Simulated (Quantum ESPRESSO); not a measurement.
**Quantum ESPRESSO run on MgTi3S6 (P1, 10 atoms in the cell): self-consistent single point**

Method: PBEsol, GBRV 1.5 ultrasoft (PBESOL) pseudopotentials (plane waves; Quantum ESPRESSO).

Input:

```fortran
&control
 calculation = 'scf',
 prefix = 'pwscf',
 outdir = './tmp',
 pseudo_dir = './',
 verbosity = 'high',
 tprnfor = .true.,
 tstress = .true.,
/
&system
 ibrav = 0,
 celldm(1) = 6.6060667919,
 nat = 10,
 ntyp = 4,
 ecutwfc = 50,
 ecutrho = 400,
 occupations = 'smearing',
 smearing = 'marzari-vanderbilt',
 degauss = 0.0073499,
 nspin = 2,
 starting_magnetization(2) = 0.083,
/
&electrons
 conv_thr = 1.0d-10,
 mixing_beta = 0.3,
/
ATOMIC_SPECIES
Mg    24.3050  mg_pbesol_v1.4.uspp.F.UPF
Ti1   47.8670  ti_pbesol_v1.4.uspp.F.UPF
Ti2   47.8670  ti_pbesol_v1.4.uspp.F.UPF
S     32.0600  s_pbesol_v1.4.uspp.F.UPF
ATOMIC_POSITIONS crystal
Mg    0.9999800000    0.0000300000    0.1728100000
Ti1   0.0001600000    0.9997500000    0.0037700000
Ti2   0.0005100000    0.0036100000    0.6558600000
Ti1   0.9999900000    0.0003700000    0.3416000000
S     0.3334500000    0.3332000000    0.9366400000
S     0.3329600000    0.3314300000    0.5832900000
S     0.3332600000    0.3333900000    0.2553100000
S     0.6663800000    0.6648600000    0.7284000000
S     0.6665800000    0.6669000000    0.4087800000
S     0.6667300000    0.6667700000    0.0902100000
K_POINTS automatic
6 6 1  0 0 0
CELL_PARAMETERS alat
   1.0000000000     0.0000000000     0.0000000000
   0.4999090332     0.8662166956     0.0000000000
   0.0001433157     0.0004471105     5.4773641362
```

Output, abridged:

```
     G-vector sticks info
     --------------------
     sticks:   dense  smooth     PW     G-vecs:    dense   smooth      PW
     Sum        1201     595    187               184655    65269   11245

     bravais-lattice index     =            0
     lattice parameter (alat)  =       6.6061  a.u.
     unit-cell volume          =    1367.8140 (a.u.)^3
     number of atoms/cell      =           10
     number of atomic types    =            4
     number of electrons       =        82.00
     number of Kohn-Sham states=           49
     kinetic-energy cutoff     =      50.0000  Ry
     charge density cutoff     =     400.0000  Ry
     scf convergence threshold =      1.0E-10
     mixing beta               =       0.3000
     number of iterations used =            8  plain     mixing
     Exchange-correlation= SLA  PW   PSX  PSC
                           (   1   4  10   8   0   0   0)

     crystal axes: (cart. coord. in units of alat)
               a(1) = (   1.000000   0.000000   0.000000 )
               a(2) = (   0.499909   0.866217   0.000000 )
               a(3) = (   0.000143   0.000447   5.477364 )

     reciprocal axes: (cart. coord. in units 2 pi/alat)
               b(1) = (  1.000000 -0.577118  0.000021 )
               b(2) = (  0.000000  1.154446 -0.000094 )
               b(3) = (  0.000000  0.000000  0.182570 )

     ./mg_pbesol_v1.4.uspp.F.UPF
     Pseudo is Ultrasoft, Zval = 10.0
     Using radial grid of  821 points,  7 beta functions with:
     Q(r) pseudized with  8 coefficients,  rinner =    1.200   1.200   1.200
                                                       1.200   1.200

     ./ti_pbesol_v1.4.uspp.F.UPF
     Pseudo is Ultrasoft + core correction, Zval = 12.0
     Using radial grid of  851 points,  6 beta functions with:
     Q(r) pseudized with  6 coefficients,  rinner =    1.000   1.000   1.000
                                                       1.000   1.000

   [... lines left out ...]
         4        Ti1    tau(   4) = (  0.9999900  0.0003700  0.3416000  )
         5        S      tau(   5) = (  0.3334500  0.3332000  0.9366400  )
         6        S      tau(   6) = (  0.3329600  0.3314300  0.5832900  )
         7        S      tau(   7) = (  0.3332600  0.3333900  0.2553100  )
         8        S      tau(   8) = (  0.6663800  0.6648600  0.7284000  )
         9        S      tau(   9) = (  0.6665800  0.6669000  0.4087800  )
        10        S      tau(  10) = (  0.6667300  0.6667700  0.0902100  )

     number of k points=    20  Marzari-Vanderbilt smearing, width (Ry)=  0.0073
                       cart. coord. in units 2pi/alat
        k(    1) = (   0.0000000   0.0000000   0.0000000), wk =   0.0277778
        k(    2) = (   0.0000000   0.1924076  -0.0000157), wk =   0.0555556
        k(    3) = (   0.0000000   0.3848152  -0.0000314), wk =   0.0555556
   [... 17 lines left out ...]

     Dense  grid:   184655 G-vectors     FFT dimensions: (  45,  45, 240)

     Smooth grid:    65269 G-vectors     FFT dimensions: (  30,  30, 180)

     Initial potential from superposition of free atoms

     starting charge      78.6994, renormalised to      82.0000

     negative rho (up, down):  1.307E-03 1.173E-03
     Self-consistent Calculation

     iteration #  1     ecut=    50.00 Ry     beta= 0.30
     Davidson diagonalization with overlap

---- Real-time Memory Report at c_bands before calling an iterative solver
           717 MiB given to the printing process from OS
           406 MiB allocation reported by mallinfo(arena+hblkhd)
------------------
     ethr =  1.00E-02,  avg # of iterations =  2.5

     negative rho (up, down):  8.832E-04 1.035E-03

     total energy              =    -607.53342130 Ry
     estimated scf accuracy    <      42.08234031 Ry

     total magnetization       =     0.53 Bohr mag/cell
     absolute magnetization    =     0.75 Bohr mag/cell

     iteration #  2     ecut=    50.00 Ry     beta= 0.30
     Davidson diagonalization with overlap

---- Real-time Memory Report at c_bands before calling an iterative solver
          1024 MiB given to the printing process from OS
           446 MiB allocation reported by mallinfo(arena+hblkhd)
------------------
     ethr =  1.00E-02,  avg # of iterations =  9.8

   [... lines left out ...]

     iteration # 48     ecut=    50.00 Ry     beta= 0.30
     Davidson diagonalization with overlap

---- Real-time Memory Report at c_bands before calling an iterative solver
          1054 MiB given to the printing process from OS
           478 MiB allocation reported by mallinfo(arena+hblkhd)
------------------
     ethr =  1.94E-13,  avg # of iterations =  3.4

     negative rho (up, down):  6.239E-04 1.551E-03

     Magnetic moment per site  (integrated on atomic sphere of radius R)
     atom   1 (R=0.302)  charge=  8.5150  magn=  0.0094
     atom   2 (R=0.282)  charge=  9.5875  magn=  0.5610
     atom   3 (R=0.287)  charge=  9.5905  magn= -0.0099
     atom   4 (R=0.282)  charge=  9.5882  magn=  0.5548
     atom   5 (R=0.282)  charge=  4.0799  magn=  0.0101
     atom   6 (R=0.282)  charge=  4.0501  magn=  0.0008
     atom   7 (R=0.282)  charge=  4.1256  magn=  0.0018
     atom   8 (R=0.282)  charge=  4.0510  magn=  0.0004
     atom   9 (R=0.282)  charge=  4.0764  magn=  0.0100
     atom  10 (R=0.282)  charge=  4.1247  magn=  0.0018
     End of self-consistent calculation

 ------ SPIN UP ------------

          k = 0.0000 0.0000 0.0000 (  8211 PWs)   bands (ev):

   -69.0412 -50.3836 -50.3727 -50.2032 -36.0094 -36.0094 -35.9918 -26.7505
   -26.7391 -26.7067 -26.7065 -26.6966 -26.6962 -26.5278 -26.4840 -26.4835
    -7.6219  -7.0957  -5.9992  -5.7853  -5.6914  -4.7181   0.5628   2.0621
     2.8824   3.9387   3.9394   3.9600   3.9956   3.9963   4.4998   4.5006
     4.8878   5.6940   5.6945   5.8548   5.8551   6.2185   7.2342   7.2351
     7.2900   7.2919   7.2989   7.3009   7.7294   7.7306   7.8058   7.9103
     8.5370

     occupation numbers
     1.0000   1.0000   1.0000   1.0000   1.0000   1.0000   1.0000   1.0000
     1.0000   1.0000   1.0000   1.0000   1.0000   1.0000   1.0000   1.0000
     1.0000   1.0000   1.0000   1.0000   1.0000   1.0000   1.0000   1.0000
     1.0000   1.0000   1.0000   1.0000   1.0000   1.0000   1.0000   1.0000
     1.0000   1.0000   1.0000   1.0000   1.0000   1.0000   1.0311   1.0318
     1.0786   1.0796   1.0824   1.0829   0.0000   0.0000   0.0000   0.0000
     0.0000

          k = 0.0000 0.1924-0.0000 (  8214 PWs)   bands (ev):

   -69.0411 -50.3814 -50.3705 -50.2010 -36.0118 -36.0100 -35.9914 -26.7460
   -26.7346 -26.7322 -26.7222 -26.7125 -26.7022 -26.5230 -26.5093 -26.4895
    -7.3499  -6.8526  -5.7255  -5.6073  -5.5533  -4.6459   0.7809   2.2929
     2.9868   3.1451   3.3794   3.8544   3.9301   4.0389   4.1092   4.3054
     4.6023   4.6066   5.1954   5.3149   5.3601   5.5593   6.4204   6.5540
     7.2350   7.3061   7.6758   7.7238   7.8461   7.9509   8.1620   8.4674
     8.8479

     occupation numbers
     1.0000   1.0000   1.0000   1.0000   1.0000   1.0000   1.0000   1.0000
     1.0000   1.0000   1.0000   1.0000   1.0000   1.0000   1.0000   1.0000
     1.0000   1.0000   1.0000   1.0000   1.0000   1.0000   1.0000   1.0000
     1.0000   1.0000   1.0000   1.0000   1.0000   1.0000   1.0000   1.0000
     1.0000   1.0000   1.0000   1.0000   1.0000   1.0000   1.0000   1.0000
     1.0317   1.0833   0.0001   0.0000   0.0000   0.0000   0.0000   0.0000
     0.0000

   [... 18 blocks of this kind left out ...]

   [... lines left out ...]
     the Fermi energy is     7.4466 ev
!    total energy              =    -627.60298638 Ry
     total magnetization       =     1.65 Bohr mag/cell
   [... lines left out ...]
     absolute magnetization    =     1.76 Bohr mag/cell

     convergence has been achieved in  48 iterations

     negative rho (up, down):  6.239E-04 1.551E-03

     Forces acting on atoms (cartesian axes, Ry/au):

     atom    1 type  1   force =     0.00001903    0.00002358   -0.00037046
     atom    2 type  2   force =     0.00000680    0.00005761    0.00647528
     atom    3 type  3   force =     0.00126945    0.00169355    0.00022334
     atom    4 type  2   force =    -0.00008617   -0.00005344   -0.00574742
     atom    5 type  4   force =     0.00002509    0.00003691    0.00897799
     atom    6 type  4   force =    -0.00051351   -0.00077686    0.01036239
     atom    7 type  4   force =     0.00007278    0.00008251    0.00916969
     atom    8 type  4   force =    -0.00075642   -0.00091618   -0.01190015
     atom    9 type  4   force =     0.00003360   -0.00002858   -0.00781549
     atom   10 type  4   force =    -0.00007064   -0.00011909   -0.00937517

     Total force =     0.025389     Total SCF correction =     0.000031

     negative rho (up, down):  6.239E-04 1.551E-03
          total   stress  (Ry/bohr**3)                   (kbar)     P=      -35.20
  -0.00025428   0.00000042  -0.00000051          -37.41        0.06       -0.08
   0.00000042  -0.00025563  -0.00000072            0.06      -37.60       -0.11
  -0.00000051  -0.00000072  -0.00020790           -0.08       -0.11      -30.58

   JOB DONE.
```

The run converged in 48 iterations.

The starting cell comes from a database of computed structures (which also holds hypothetical and non-ambient phases and stackings), without a prior relaxation at this level. The magnetic order is the one reached from the typed start; others were not searched systematically. With a pressure of about -4 GPa the cell is away from its equilibrium volume at this level.

Cost on one core of a shared machine: roughly 30 min.
